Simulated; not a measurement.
Unnamed-code run on Cr (P4/nmm, 2 atoms in the cell): self-consistent single point.

Method of the run: PBE (plane waves, PAW; the unnamed code).

The change in words: lattice scaled by 0.98. Reference geometry:
```xyz
2
Lattice="2.8714 0.0000 0.0000 0.0000 2.8714 0.0000 0.0000 0.0000 2.8714" Properties=species:S:1:pos:R:3 pbc="T T T"
Cr     0.0000     0.0000     0.0500
Cr     1.4357     1.4357     1.4357
```
Moments meant for the start (each program seeds them in its own way; μB, in the order of the atoms Cr Cr): 1.5 -1.5.

Reference input (self-consistent single point, DFT, PBE, plane waves, default PAW files): basis.ecutwfc = 420 eV; kpoints.mp_grid.grid = 11 11 11; hamiltonian.xc = pbe; hamiltonian.pseudopotentials = {kind: paw} (the program's default PAW files); magnetization.spin_polarized = true; scf.occupations.method = fermi_dirac; scf.occupations.width = 0.1 eV. This run's input differs from it in these lines:

```diff
@@ -2,5 +2,5 @@
   lattice:
-    - [2.871360, 0.000000, 0.000000]
-    - [0.000000, 2.871360, 0.000000]
-    - [0.000000, 0.000000, 2.871360]
+    - [2.813933, 0.000000, 0.000000]
+    - [0.000000, 2.813933, 0.000000]
+    - [0.000000, 0.000000, 2.813933]
   atoms:
```

Output, abridged:

```
SCF iter   1: F=—  HF=-6761.132696 eV  |F-HF|=—  |Δ(HF+E_count)|=         —  Δρ=1.59e-1 (↑1.59e-1 ↓1.59e-1)  dr2=1.07e1  dr2_m=2.10e0  M=0.000 μB ∫|m|=0.450 μB  β_m=0.30  ethr=3.10e-3  ⟨swp⟩=3.7  Hψ=17483  notcnv=0
Mixer restart at iter 1: flushing history
all-band conjugate gradients solve this SCF's bands
preconditioner: auto → none
   [... lines left out ...]
SCF iter  13: F=—  HF=-6755.465266 eV  |F-HF|=—  |Δ(HF+E_count)|=   5.70e-9  Δρ=2.53e-6 (↑2.53e-6 ↓2.25e-6)  dr2=2.96e-9  dr2_m=2.75e-10  M=-0.000 μB ∫|m|=0.942 μB  β_m=0.77  ethr=9.72e-11  ⟨swp⟩=2.1  Hψ=7872  notcnv=0
SCF iter  14: F=-6755.465266 eV  HF=-6755.465266 eV  |F-HF|=7.64e-9  |Δ(HF+E_count)|=  6.34e-10  Δρ=2.83e-6 (↑2.65e-6 ↓2.83e-6)  dr2=8.08e-9  dr2_m=1.10e-11  M=-0.000 μB ∫|m|=0.942 μB  ethr=1.06e-11  ⟨swp⟩=1.0  Hψ=13911  notcnv=0
SCF 1 converged in 14 iterations: F = -6755.465266 eV  dr2 = 8.08e-9
Magnetization: -0.0000 μB (14.0000 up, 14.0000 down)
Absolute magnetization: 0.9423 μB (∫|ρ↑−ρ↓|, with the PAW one-centre terms)
Spin contamination: 0.1018 ħ² per cell (⟨S²⟩ above its minimum at these occupations)
Per-site moments (μB) at R_I (Å): [(0.43696417906722484, 0.9937042939445577), (-0.4369667134940759, 0.9937042939445577)]
Free energy (F): -6755.465266 eV
Internal energy: -6755.426110 eV  (E = F + TS)
E sigma→0 (E₀):  -6755.445688 eV
Entropy (-TS):   -0.039156 eV (-19.578 meV/atom)
Fermi energy:    20.254241 eV
--- Forces (eV/Å), atoms counted from 1 ---
  atom   1  Cr     0.00000000     0.00000000    -0.31536141
  atom   2  Cr    -0.00000000     0.00000000     0.31536607
--- Stress (GPa, compression-positive) ---
       11.336394       0.000000       0.000000
        0.000000      11.336394       0.000000
        0.000000       0.000000      11.262164
  P = ⅓ Tr σ = 11.3117 GPa (113.117 kbar)
  The stress holds the Pulay correction. Without it, at fixed plane waves, as pw.x and ABINIT print it: P = 11.2060 GPa
```

The run converged in 14 iterations. Against the reference run the free energy rises by 19.9 meV/atom, the pressure goes from -1.33 to 11.31 GPa and the largest force goes from 0.287 to 0.315 eV/Å.

The starting cell has typed, rounded lattice constants, without a prior relaxation at this level. Its lattice was rescaled by up to half a per cent. One atom was moved a little off its site on purpose. For this run, on top of that: lattice scaled by 0.98. The magnetic order is the one reached from the typed start; others were not searched systematically. With a pressure of about 11 GPa the cell is away from its equilibrium volume at this level. The unnamed code's pressure includes its estimate of the finite-basis (Pulay) stress.

Keys are those of the unnamed code.
